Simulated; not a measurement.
Base system: LaN in the rock salt structure (space group Fm-3m, No. 225; a model cell).

```yaml
crystal:
  lattice:
    - [0.00000, 2.65522, 2.65522]
    - [2.65522, 0.00000, 2.65522]
    - [2.65522, 2.65522, 0.00000]
  atoms:
    - { symbol: La, position: [0.50000, 0.50000, 0.50000] }
    - { symbol: N, position: [0.00000, 0.00000, 0.00000] }
```

Cartesian axes are those of the cell as printed.

Level of theory: PBE (PAW; 420 eV plane waves; scalar-relativistic without spin-orbit coupling).

For the base:

The pressure comes out as 0.0 GPa.

One thing is altered: a pure shear with ε_xy = ε_yx = 0.0253, atoms relaxed at fixed cell.

Problem. What does the calculation give for the energy relative to the base and pressure after the change?

Solution. The energy goes up by 11 meV/atom; the pressure (mean of the normal stresses, compression positive) stays essentially unchanged (0.0 GPa against -0.1 GPa).

The cells carry an imposed strain or load. Whether these cells are dynamically stable was not tested. The base started in P3_121 and relaxed to Fm-3m at this level. All final runs are without spin polarisation.
